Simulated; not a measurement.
Time series of an NVE run of TiC (rock salt; ideal stoichiometry), cell Ti32C32, with the crystal as the starting point [in the run: it stayed crystalline; density 4.49 g/cm³, volume +9 % from the start crystal's]. Calculation: PBE (plane waves, PAW). Free energies are counted from the first row's. On the run's last frame a denser k-mesh moved the forces by 0.087 eV/Å rms, the static pressure by -0.26 GPa and the free energy by -9 meV/atom, which is about how far such values are converged.

```json
[
 {"t (fs)": "0.0", "F − F0 (eV)": "0.000", "E_kin (eV)": "20.195", "P (GPa)": "-2.02"},
 {"t (fs)": "28.0", "F − F0 (eV)": "0.083", "E_kin (eV)": "20.112", "P (GPa)": "-2.68"},
 {"t (fs)": "56.0", "F − F0 (eV)": "2.352", "E_kin (eV)": "17.848", "P (GPa)": "-0.73"},
 {"t (fs)": "84.0", "F − F0 (eV)": "-0.617", "E_kin (eV)": "20.812", "P (GPa)": "-2.27"},
 {"t (fs)": "112.0", "F − F0 (eV)": "1.151", "E_kin (eV)": "19.048", "P (GPa)": "-2.11"},
 {"t (fs)": "140.0", "F − F0 (eV)": "-0.111", "E_kin (eV)": "20.306", "P (GPa)": "-2.48"},
 {"t (fs)": "168.0", "F − F0 (eV)": "1.239", "E_kin (eV)": "18.957", "P (GPa)": "-1.16"},
 {"t (fs)": "196.0", "F − F0 (eV)": "-0.371", "E_kin (eV)": "20.566", "P (GPa)": "-1.67"},
 {"t (fs)": "224.0", "F − F0 (eV)": "-1.068", "E_kin (eV)": "21.264", "P (GPa)": "-1.53"},
 {"t (fs)": "252.0", "F − F0 (eV)": "1.189", "E_kin (eV)": "19.007", "P (GPa)": "-1.22"},
 {"t (fs)": "280.0", "F − F0 (eV)": "-0.675", "E_kin (eV)": "20.866", "P (GPa)": "-3.38"},
 {"t (fs)": "308.0", "F − F0 (eV)": "-0.095", "E_kin (eV)": "20.289", "P (GPa)": "-2.43"},
 {"t (fs)": "336.0", "F − F0 (eV)": "-1.592", "E_kin (eV)": "21.784", "P (GPa)": "-3.30"},
 {"t (fs)": "364.0", "F − F0 (eV)": "-0.376", "E_kin (eV)": "20.568", "P (GPa)": "-1.00"},
 {"t (fs)": "392.0", "F − F0 (eV)": "-1.822", "E_kin (eV)": "22.014", "P (GPa)": "-1.67"},
 {"t (fs)": "420.0", "F − F0 (eV)": "2.265", "E_kin (eV)": "17.933", "P (GPa)": "-1.31"},
 {"t (fs)": "448.0", "F − F0 (eV)": "-1.701", "E_kin (eV)": "21.890", "P (GPa)": "-1.59"},
 {"t (fs)": "476.0", "F − F0 (eV)": "0.280", "E_kin (eV)": "19.911", "P (GPa)": "-1.52"},
 {"t (fs)": "504.0", "F − F0 (eV)": "-3.696", "E_kin (eV)": "23.883", "P (GPa)": "-4.44"},
 {"t (fs)": "532.0", "F − F0 (eV)": "1.006", "E_kin (eV)": "19.189", "P (GPa)": "-2.08"},
 {"t (fs)": "560.0", "F − F0 (eV)": "-0.899", "E_kin (eV)": "21.095", "P (GPa)": "-1.95"},
 {"t (fs)": "588.0", "F − F0 (eV)": "2.411", "E_kin (eV)": "17.789", "P (GPa)": "0.55"},
 {"t (fs)": "616.0", "F − F0 (eV)": "-1.403", "E_kin (eV)": "21.596", "P (GPa)": "-2.05"},
 {"t (fs)": "644.0", "F − F0 (eV)": "0.577", "E_kin (eV)": "19.616", "P (GPa)": "-2.22"},
 {"t (fs)": "672.0", "F − F0 (eV)": "-1.493", "E_kin (eV)": "21.688", "P (GPa)": "-3.41"},
 {"t (fs)": "700.0", "F − F0 (eV)": "1.389", "E_kin (eV)": "18.809", "P (GPa)": "-1.77"},
 {"t (fs)": "728.0", "F − F0 (eV)": "0.272", "E_kin (eV)": "19.920", "P (GPa)": "-0.85"},
 {"t (fs)": "756.0", "F − F0 (eV)": "-1.464", "E_kin (eV)": "21.657", "P (GPa)": "-0.92"},
 {"t (fs)": "784.0", "F − F0 (eV)": "0.859", "E_kin (eV)": "19.336", "P (GPa)": "-2.62"},
 {"t (fs)": "812.0", "F − F0 (eV)": "0.700", "E_kin (eV)": "19.493", "P (GPa)": "-1.53"},
 {"t (fs)": "840.0", "F − F0 (eV)": "-1.965", "E_kin (eV)": "22.155", "P (GPa)": "-3.02"},
 {"t (fs)": "868.0", "F − F0 (eV)": "1.521", "E_kin (eV)": "18.674", "P (GPa)": "-0.90"},
 {"t (fs)": "896.0", "F − F0 (eV)": "-1.463", "E_kin (eV)": "21.655", "P (GPa)": "-1.48"},
 {"t (fs)": "924.0", "F − F0 (eV)": "1.275", "E_kin (eV)": "18.922", "P (GPa)": "-2.67"},
 {"t (fs)": "952.0", "F − F0 (eV)": "-1.175", "E_kin (eV)": "21.371", "P (GPa)": "-2.33"},
 {"t (fs)": "980.0", "F − F0 (eV)": "2.014", "E_kin (eV)": "18.187", "P (GPa)": "-0.60"},
 {"t (fs)": "1008.0", "F − F0 (eV)": "0.523", "E_kin (eV)": "19.672", "P (GPa)": "-1.30"},
 {"t (fs)": "1036.0", "F − F0 (eV)": "-1.879", "E_kin (eV)": "22.072", "P (GPa)": "-2.90"},
 {"t (fs)": "1064.0", "F − F0 (eV)": "0.248", "E_kin (eV)": "19.946", "P (GPa)": "-0.62"},
 {"t (fs)": "1092.0", "F − F0 (eV)": "3.202", "E_kin (eV)": "16.996", "P (GPa)": "-0.96"},
 {"t (fs)": "1120.0", "F − F0 (eV)": "-0.193", "E_kin (eV)": "20.389", "P (GPa)": "-2.36"},
 {"t (fs)": "1148.0", "F − F0 (eV)": "-1.696", "E_kin (eV)": "21.890", "P (GPa)": "-2.46"},
 {"t (fs)": "1176.0", "F − F0 (eV)": "2.594", "E_kin (eV)": "17.602", "P (GPa)": "0.24"},
 {"t (fs)": "1204.0", "F − F0 (eV)": "-2.508", "E_kin (eV)": "22.698", "P (GPa)": "-3.30"},
 {"t (fs)": "1232.0", "F − F0 (eV)": "1.018", "E_kin (eV)": "19.174", "P (GPa)": "-2.57"},
 {"t (fs)": "1260.0", "F − F0 (eV)": "-3.525", "E_kin (eV)": "23.713", "P (GPa)": "-3.64"},
 {"t (fs)": "1288.0", "F − F0 (eV)": "2.793", "E_kin (eV)": "17.403", "P (GPa)": "-0.89"},
 {"t (fs)": "1316.0", "F − F0 (eV)": "-3.227", "E_kin (eV)": "23.417", "P (GPa)": "-3.43"},
 {"t (fs)": "1344.0", "F − F0 (eV)": "2.571", "E_kin (eV)": "17.624", "P (GPa)": "-0.76"},
 {"t (fs)": "1372.0", "F − F0 (eV)": "-2.766", "E_kin (eV)": "22.954", "P (GPa)": "-3.75"},
 {"t (fs)": "1400.0", "F − F0 (eV)": "0.635", "E_kin (eV)": "19.561", "P (GPa)": "-0.45"},
 {"t (fs)": "1428.0", "F − F0 (eV)": "-0.499", "E_kin (eV)": "20.697", "P (GPa)": "-3.29"},
 {"t (fs)": "1456.0", "F − F0 (eV)": "3.589", "E_kin (eV)": "16.607", "P (GPa)": "-1.62"},
 {"t (fs)": "1484.0", "F − F0 (eV)": "-0.059", "E_kin (eV)": "20.255", "P (GPa)": "-0.80"},
 {"t (fs)": "1512.0", "F − F0 (eV)": "-0.264", "E_kin (eV)": "20.455", "P (GPa)": "-1.07"},
 {"t (fs)": "1540.0", "F − F0 (eV)": "-1.928", "E_kin (eV)": "22.119", "P (GPa)": "-4.11"}
]
```

**Question.** Estimate the mean temperature and pressure of the run and judge its energy conservation.

**Answer.** With 3N − 3 = 189 degrees of freedom, T = 2⟨E_kin⟩/((3N − 3)k_B) = 2466 ± 5 K over all steps; mean pressure -1.86 ± 0.06 GPa; F + E_kin drifts by -0.02 meV/atom per ps, negligible against the kinetic energy of about 20 eV in the 64-atom cell.
